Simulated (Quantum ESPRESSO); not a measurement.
Equation of state of Sn (space group 141): energy against volume (Quantum ESPRESSO, PBEsol)

```
CELL_PARAMETERS angstrom
     -2.83036     2.83036     1.54384
      2.83036    -2.83036     1.54384
      2.83036     2.83036    -1.54384
ATOMIC_POSITIONS crystal
  Sn 0.00000 0.00000 0.00000
  Sn 0.75000 0.25000 0.50000
```

Method of the run: PBEsol, GBRV 1.5 ultrasoft (PBESOL) pseudopotentials (plane waves; Quantum ESPRESSO). Settings: ecutwfc = 52 Ry; ecutrho = 260 Ry; occupations = smearing; smearing = fd; degauss = 0.0036749 Ry; potentials = {Sn: sn_pbesol_v1.4.uspp.F.UPF}; K_POINTS = automatic 21 21 21 0 0 0; conv_thr = 1e-10 Ry. The cell above is the first row's. The rows scale it uniformly. In all rows fractional positions and the k mesh are held. E is the free energy at the stated smearing, counted from the lowest row.

| V (Å^3/atom) | E (meV/atom) |
|---|---|
| 24.735 | 34.50 |
| 25.273 | 18.49 |
| 25.811 | 7.77 |
| 26.348 | 1.78 |
| 26.886 | 0.00 |
| 27.424 | 1.97 |
| 27.962 | 7.27 |
| 28.499 | 15.55 |
| 29.037 | ? |

Taking the third-order Birch-Murnaghan form, a cubic in V^(-2/3) for E over the 8 complete rows: With u = V^(-2/3) - 0.112, the rows have u = 0.005795, 0.004117, 0.002498, 0.000937, -0.000575, -0.002037, -0.003452, -0.004820. Least squares gives E = 0.218 + 872.0·u + 854282·u² + 2787216·u³. Residuals (row less fit): -0.002, 0.008, 0.000, -0.007, 0.001, 0.007, -0.003, 0.000; standard error 0.007 (degrees of freedom: 4). Its minimum lies at u = -0.000512, so V0 = (0.111488)^(-3/2) = 26.86. There d²E/du² = 1700000 and d³E/du³ = 1.672e7, so B0 = (4/9) × 26.86^(-7/3) × 1700000 × 0.160218 = 56.0 GPa (the last factor turns the table's units into GPa), and B0' = 4 + (2/3) × 0.111488 × (1.672e7)/1700000 = 4.7. The program's pressures in the fitted runs (not shown) pass through zero at V = 25.97, 3.33 % from this V0. In a fully converged calculation the two would agree, so this gap is numerical, not a property of tin, and V0 is less certain than the small residuals suggest.

Estimate the missing E (V = 29.037); what did the run itself give?

u = -0.006148, so E = 0.218 + 872.0 × (-0.006148) + 854282 × (-0.006148)² + 2787216 × (-0.006148)³ = 26.499 meV/atom. The calculation gives 26.45 meV/atom, 0.049 meV/atom below the prediction (0.1 % of the range of E in the table). The row lies outside the fitted rows, so this is an extrapolation. From the scatter of the fitted rows alone, a prediction at this place has a standard error of 0.016 meV/atom, so the miss is 3.0 times that.

Carrying the step between the two nearest rows on in a straight line would have given 23.85, off by 2.60; series whose last step already gives the withheld value aren't shown. The scan was laid around a cell of about the measured size, scaled by a guess for this functional; axis ratios and inner coordinates come from that cell. The runs keep the symmetry of the cell, so they don't test it for distortions. The shape of the cell and the inner coordinates aren't relaxed, so V0 and B0 belong to this uniform scaling; a relaxed crystal lies no higher in energy and is usually softer. Cutoffs and mesh are single choices, not tested for convergence of this quantity. Series with a scatter that would blur these digits, or in which a gap closes, are not shown. Nor are scans whose minimum lies at an end fitted in this form.
